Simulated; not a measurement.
Consider BN in the h-BN type structure (space group P6_3/mmc, No. 194; a = 2.506 Å, c = 6.615 Å; layered, stacked along the Cartesian z axis). Axes: x lies along a and z along c of the hexagonal cell.

Now apply this change: a pure shear with ε_yz = ε_zy = 0.0116; the atoms relax in the strained cell.

Levels (PAW): PBE-D3(BJ) (420 eV, scalar-relativistic without spin-orbit coupling); r2SCAN (500 eV, no spin-orbit coupling); HSE06 (420 eV, scalar-relativistic without spin-orbit coupling); PBE+SOC (420 eV, noncollinear with spin-orbit coupling).

One geometry, relaxed with PBE-D3(BJ), under each level:

```json
[
 {"level": "PBE-D3(BJ)", "band gap": "4.22 eV", "lowest conduction level above the VBM at special points": "Y₂ 4.22 eV; V₂ 4.22 eV; D 4.52 eV; D₂ 4.52 eV"},
 {"level": "r2SCAN", "band gap": "4.77 eV", "lowest conduction level above the VBM at special points": "Y₂ 4.77 eV; V₂ 4.77 eV; D 5.16 eV; D₂ 5.16 eV"},
 {"level": "HSE06", "band gap": "5.53 eV", "lowest conduction level above the VBM at special points": "Y₂ 5.53 eV; V₂ 5.53 eV; D 5.91 eV; Γ 6.41 eV"},
 {"level": "PBE+SOC", "band gap": "4.22 eV", "lowest conduction level above the VBM at special points": "Y₂ 4.22 eV; V₂ 4.22 eV; D 4.52 eV; D₂ 4.52 eV"}
]
```

Single points use the geometry relaxed with PBE-D3(BJ). HSE06 was sampled on its mesh, a few special points and the semilocal edge points, so its gap is an upper bound. Differences between runs with and without spin-orbit coupling are approximate. Whether these cells are dynamically stable was not tested. Labels are those of the standard path for the cell's own space group.
